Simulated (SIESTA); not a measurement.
Worked example: self-consistent single point of W₂C (P-3m1, 3 atoms in the cell) in SIESTA.

Method of the run: GGA PBE with spin-orbit coupling, numerical atomic orbitals DZP, PseudoDojo PBE fully relativistic norm-conserving potentials (rewritten from UPF to PSML) (SIESTA).

```yaml
crystal:
  lattice:
    - [3.09829, 0.00000, 0.00000]
    - [-1.54915, 2.68320, 0.00000]
    - [0.00000, 0.00000, 4.72147]
  atoms:
    - { symbol: W, position: [0.33333, 0.66667, 0.74633] }
    - { symbol: W, position: [0.66667, 0.33333, 0.25367] }
    - { symbol: C, position: [0.00000, 0.00000, 0.00000] }
```

Reference input (self-consistent single point, DFT, GGA PBE, numerical atomic orbitals DZP, PseudoDojo PBE standard norm-conserving potentials (rewritten from UPF to PSML)): XC.functional = GGA; XC.authors = PBE; potentials = PseudoDojo PBE standard; PAO.BasisSize = DZP; PAO.EnergyShift = 0.01 Ry; MeshCutoff = 400 Ry; kgrid.MonkhorstPack = 12 12 7; OccupationFunction = FD; ElectronicTemperature = 0.1 eV; MaxSCFIterations = 150; SCF.Mixer.Method = Pulay; SCF.Mixer.Weight = 0.25. This run's input differs from it in these lines:

```diff
@@ -1,2 +1,2 @@
-# files in the folder: W.psml C.psml (PseudoDojo PBE standard)
+# files in the folder: W.psml C.psml (PseudoDojo PBE fully relativistic)
 SystemName  W2C
@@ -35,2 +35,8 @@
 ElectronicTemperature        0.1 eV
+Spin                         spin-orbit
+%block DM.InitSpin
+  1 0.00 0.00 0.00
+  2 0.00 0.00 0.00
+  3 0.00 0.00 0.00
+%endblock DM.InitSpin
```

Output (repeated stretches shortened):

```
        iscf     Eharris(eV)        E_KS(eV)     FreeEng(eV)     dDmax    Ef(eV) dHmax(eV)
   scf:    1    -4262.047720    -4288.546448    -4288.594690  0.416741 -1.606756  9.319089
     spin moment: {S} , |S| = {   -0.00000    0.00000   -0.00000 }     0.00000
   scf:    2    -4297.336118    -4294.555170    -4294.602508  0.056067 -2.080700  3.253219
     spin moment: {S} , |S| = {   -0.00000   -0.00000    0.00000 }     0.00000
   scf:    3    -4295.429658    -4295.005666    -4295.054368  0.026925 -2.329621  1.720018
     spin moment: {S} , |S| = {    0.00000    0.00000   -0.00000 }     0.00000
   [... lines left out ...]
     spin moment: {S} , |S| = {    0.00000    0.00000   -0.00000 }     0.00000
   scf:    8    -4295.151803    -4295.151651    -4295.201826  0.000074 -2.658913  0.001128
     spin moment: {S} , |S| = {   -0.00000   -0.00000    0.00000 }     0.00000
   scf:    9    -4295.151620    -4295.151652    -4295.201826  0.000039 -2.658838  0.000074
     spin moment: {S} , |S| = {    0.00000    0.00000   -0.00000 }     0.00000
   scf:   10    -4295.151650    -4295.151652    -4295.201826  0.000002 -2.658844  0.000058
     spin moment: {S} , |S| = {   -0.00000    0.00000    0.00000 }     0.00000
SCF Convergence by DM+H criterion
max |DM_out - DM_in|         :     0.0000016198
max |H_out - H_in|      (eV) :     0.0000579853
SCF cycle converged after 10 iterations

Using DM_out to compute the final energy and forces

siesta: E_KS(eV) =            -4295.1517

siesta: E_KS - E_eggbox =     -4295.1517

siesta: Atomic forces (eV/Ang):
     1    0.000011   -0.000006   -0.122116
     2   -0.000011    0.000006    0.122090
     3    0.000000    0.000000    0.000026
   Tot   -0.000000   -0.000000   -0.000000
   Max    0.122116
   Res    0.057560    sqrt( Sum f_i^2 / 3N )
   Max    0.122116    constrained

Stress tensor Voigt[x,y,z,yz,xz,xy] (kbar):      142.04      142.08      145.43        0.00       -0.00        0.03
(Free)E + p*V (eV/cell)    -4298.7097
Target enthalpy (eV/cell)    -4295.2018

   [... lines left out ...]
siesta: FreeEng =     -4295.201826
   [... lines left out ...]
siesta:     0.088656    0.000019   -0.000001
siesta:     0.000019    0.088677    0.000001
siesta:    -0.000001    0.000001    0.090773

siesta: Cell volume =         39.251228 Ang**3

siesta: Pressure (static):
siesta:                Solid            Molecule  Units
siesta:          -0.00097335         -0.00094707  Ry/Bohr**3
siesta:          -0.08936876         -0.08695605  eV/Ang**3
siesta:        -143.18453565       -139.31895094  kBar
```

The run converged in 10 iterations. Against the reference run the pressure goes from -9.77 to -14.32 GPa and the largest force goes from 0.115 to 0.122 eV/Å. The potentials, and with them the generated orbitals, change along with the spin-orbit coupling, so these shifts can't be put down to spin-orbit coupling alone.

The starting cell comes from a database of computed structures (which also holds hypothetical and non-ambient phases and stackings), without a prior relaxation at this level. Its lattice was rescaled by a random factor within 2.5 % of one. Values carry the incompleteness of an atom-centred basis. With a pressure of about -14 GPa the cell is away from its equilibrium volume at this level.

Cost on one core of a shared machine: roughly 3 min.
